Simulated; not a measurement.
ZnSe in the zinc blende type, held in plane at the (110) lattices named and relaxed along the normal at PBE; compressive side. Left out are strains over 5 %, unequal in-plane strains and gaps under 0.1 eV.

The numbers are results of PBE (plane waves to 420 eV, PAW), not measurements. No spin–orbit coupling; with elements this heavy it can move edges by tenths of an eV.

```tsv
in-plane lattice of	in-plane strain (%)	PBE gap (eV)
Si	-4.560	1.09
AlP	-3.9	1.12
GaAs -2 %	-1.750	1.16
BeTe	-1.200	1.16
MgS	-0.6	1.16
AlAs	-0.1	1.15
```

Q: Does y = a + b x describe these rows, with x the second column and y the third?

A: No, the rows bend. The gap rises from 1.09 to 1.16 eV between -4.560 and -1.750 % strain, then stays level within 0.01 eV up to almost no strain. A straight line misses this flattening.
